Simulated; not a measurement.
O_As in NbAs (I4_1md) (start: the As site; 72-site cell, 4×4×3 shifted sampling), As-rich (Δμ(As) = 0.00 eV, Δμ(O) = -3.15 eV, bounded by Nb2O5 (C2/c); only phases computed here count, gases as isolated molecules at 0 K). The numbers are results of PBE, PAW (plane waves to 420 eV), not measurements. In charge state 0 (not spin-polarised) the formation energy is 3.23 eV. The crystal has 2.82 × 10^22 As sites per cm³. Reference phases: O2 molecule in a box, rhombohedral As. The relaxation kept the symmetry of the site.

### Question
Estimate the equilibrium concentration at 900 K in the dilute limit, leaving out vibrational entropy and degeneracy.

### Answer
kT = 0.0776 eV; c = N exp(−E_f / kT) = 2.82 × 10^22 × exp(−41.6) ≈ 2 × 10^4 cm^-3. An error of 0.2 eV in E_f moves this by a factor of 13.
